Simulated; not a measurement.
The starting structures come from a database of crystals and need not be the phases stable at ambient conditions.

# Evanescent states of CsCd$_{4}$As$_{3}$ (P4/mmm, not sure to be the ambient phase, 8 atoms a cell, 28.2 Å³ an atom) along the normal of (111)

Computed with r2SCAN (plane waves, PAW).

The gap is the functional's own. No spin-orbit coupling. Mid-gap values are interpolated on the energy grid.

Energies count from the valence-band top; κ is the least over a 6×4 mesh across the current.

```
E (eV)  κ (1/Å)  where
------  -------  -----
0.03      0.040      Γ
0.07      0.052      Γ
0.12      0.059      Γ
0.17          ?      Γ
0.23          ?      Γ
0.28          ?      Γ
0.33          ?      Γ
0.38          ?      Γ
0.42          ?      Γ
0.47      0.056      Γ
0.53      0.048      Γ
0.57      0.037      Γ
```

### Question
What belongs in the gaps?

### Answer

- 0.17, κ (1/Å): 0.063
- 0.23, κ (1/Å): 0.066
- 0.28, κ (1/Å): 0.067
- 0.33, κ (1/Å): 0.066
- 0.38, κ (1/Å): 0.064
- 0.42, κ (1/Å): 0.061
